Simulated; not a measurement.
**Ba under a change: tensor shear ε_yz = +0.62 %**

Base system: Ba in the bcc (W type) structure (space group Im-3m, No. 229; a = 5.024 Å; relaxed with 0.1 eV smearing). Axes: x, y, z lie along the cube axes.

Now apply this change: a pure shear with ε_yz = ε_zy = 0.0062; the atoms relax in the strained cell.

Calculations: PBE, no spin-orbit coupling. k-mesh 19×19×19 (Γ-centred); smearing 0.1 eV (Fermi–Dirac).

| quantity | base | changed | shift |
|---|---|---|---|
| space group | Im-3m (No. 229) | Fmmm (No. 69) | – |
| shortest interatomic distance | 4.351 Å | 4.333 Å | -0.018 Å |
| energy relative to the base (free energy F) | 0 meV/atom | +0.3 meV/atom | +0.3 meV/atom |
| pressure (mean of the normal stresses, compression positive) | 0.0 GPa | 0.0 GPa | 0.0 GPa |
| band gap | zero | zero | – |
| stress (xx, yy, zz, yz, xz, xy; compression positive) | – | (0.0, 0.0, 0.0, -0.1, 0.0, 0.0) GPa | – |

Final structure:

```yaml
crystal:
  lattice:
    - [-2.51206, 2.52764, 2.52764]
    - [2.51206, -2.49649, 2.49649]
    - [2.51206, 2.49649, -2.49649]
  atoms:
    - { symbol: Ba, position: [0.00000, 0.00000, 0.00000] }
```

Whether these cells are dynamically stable was not tested.
